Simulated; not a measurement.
# BaN (model structure, started from the ZnS type, F-43m, No. 216, 2 atoms in the cell, run without spin polarisation): properties by level of theory

| level (code) | lattice constant a (Å) | bulk modulus B0 (GPa) | cohesive energy (eV/atom) |
|---|---|---|---|
| LDA | 5.886 | [?] | 4.04 |
| PBE | 6.061 | 39.4 | [?] |
| PBEsol | 5.953 | [?] | [?] |
| r²SCAN | [?] | [?] | 3.26 |

**Question.** Some entries are withheld; supply them.

**Answer.** 
- LDA, bulk modulus B0 (GPa): 47.7
- PBE, cohesive energy (eV/atom): 3.37
- PBEsol, bulk modulus B0 (GPa): 43.8
- PBEsol, cohesive energy (eV/atom): 3.64
- r²SCAN, lattice constant a (Å): 6.044
- r²SCAN, bulk modulus B0 (GPa): 41.3

Caveats: the bulk modulus is −V dP/dV from two relaxed cells at ±2 % in volume (LDA, PBE, PBEsol, r²SCAN). The program's density-functional and Hartree–Fock values are scalar-relativistic unless marked +SOC, with PAW data made under PBE.

The crystal was run non-magnetic; with an odd number of electrons and a hole in the N 2p bands, a ferromagnetic state may lie lower, which would raise the cohesive energy. Free atoms are spin-polarised, in the lowest state found; at levels without +SOC their spin–orbit coupling is left out.

Computed values are for the static lattice.

A model structure was made by putting elements into a prototype or built by hand; it is no filed structure, need not be a known phase, and can be a saddle point held by its symmetry.
